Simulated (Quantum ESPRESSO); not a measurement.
Worked example: self-consistent single point of CsI (Pm-3m, 2 atoms in the cell) in Quantum ESPRESSO.

Computed with PBEsol, GBRV 1.5 ultrasoft (PBESOL) pseudopotentials (plane waves; Quantum ESPRESSO).

```xyz
2
Lattice="4.5924 0.0000 0.0000 0.0000 4.5924 0.0000 0.0000 0.0000 4.5924" Properties=species:S:1:pos:R:3 pbc="T T T"
Cs     0.0000     0.0000     0.0000
I      2.2962     2.2962     2.2962
```

Reference input (self-consistent single point, DFT, PBEsol, plane waves, GBRV 1.5 ultrasoft (PBESOL) pseudopotentials): ecutwfc = 40 Ry; ecutrho = 200 Ry; occupations = fixed; potentials = {Cs: cs_pbesol_v1.uspp.F.UPF, I: i_pbesol_v1.uspp.F.UPF}; K_POINTS = automatic 7 7 7 0 0 0; nbnd = 12; conv_thr = 1e-11 Ry; mixing_beta = 0.7. This run's input differs from it in these lines:

```diff
@@ -29,3 +29,3 @@
 K_POINTS automatic
-7 7 7  0 0 0
+6 6 6  0 0 0
```

Log, with long lists cut:

```
     Self-consistent Calculation

     iteration #  1     ecut=    40.00 Ry     beta= 0.70

     Threshold (ethr) on eigenvalues was too large:
     Diagonalizing with lowered threshold

     total energy              =    -128.24046917 Ry
     estimated scf accuracy    <       0.02615147 Ry

     iteration #  2     ecut=    40.00 Ry     beta= 0.70

     total energy              =    -128.24803069 Ry
     estimated scf accuracy    <       0.00502017 Ry

     iteration #  3     ecut=    40.00 Ry     beta= 0.70

     total energy              =    -128.24904941 Ry
     estimated scf accuracy    <       0.00012676 Ry

   [... 5 blocks of this kind left out ...]

     iteration #  9     ecut=    40.00 Ry     beta= 0.70

     total energy              =    -128.24907531 Ry
     estimated scf accuracy    <          3.3E-11 Ry

     iteration # 10     ecut=    40.00 Ry     beta= 0.70
     End of self-consistent calculation

     highest occupied, lowest unoccupied level (ev):     2.8719    6.5345

!    total energy              =    -128.24907531 Ry
     estimated scf accuracy    <          4.1E-12 Ry

     convergence has been achieved in  10 iterations

     Forces acting on atoms (cartesian axes, Ry/au):

     atom    1 type  1   force =     0.00000000    0.00000000    0.00000000
     atom    2 type  2   force =     0.00000000    0.00000000    0.00000000

     Total force =     0.000000     Total SCF correction =     0.000000

          total   stress  (Ry/bohr**3)                   (kbar)     P=       -6.41
  -0.00004357   0.00000000   0.00000000           -6.41        0.00        0.00
   0.00000000  -0.00004357   0.00000000            0.00       -6.41        0.00
   0.00000000   0.00000000  -0.00004357            0.00        0.00       -6.41

   JOB DONE.
```

The run converged in 10 iterations. Against the reference run the free energy is nearly the same (within 1 meV/atom), the pressure stays at -0.64 GPa and the gap on the mesh goes from 3.686 to 3.663 eV.

The starting cell comes from a database of computed structures (which also holds hypothetical and non-ambient phases and stackings), without a prior relaxation at this level. Its lattice was rescaled by a random factor within 2.5 % of one. Spin-orbit coupling is off.
